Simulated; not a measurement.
Gap of an H-capped Ge nanowire along [111], 14 atoms a period besides the caps at several levels, all on one geometry.

Levels: PBE (plane waves to 420 eV, PAW); r2SCAN (plane waves to 500 eV, PAW); HSE06. Unmarked values and the geometry are of the first. Mesh 1×1×4. No spin polarisation. Periodic along z alone, with about 11 Å of vacuum beside it. An idealised model, cut from the bulk lattice. It keeps the symmetry and period of its start, so it need not be a minimum against all distortions. Values not marked SOC lack spin–orbit coupling. HSE06 ran on a 1×1×2 mesh, and its gap is read on that mesh alone, which misses PBE's conduction-band minimum between the zone centre and edge.

| level | gap (eV) |
|---|---|
| PBE | 3.14 |
| r2SCAN | … |
| HSE06 | 3.93 |

Q: Some entries are withheld; supply them.

A: 
- r2SCAN, gap (eV): 3.49
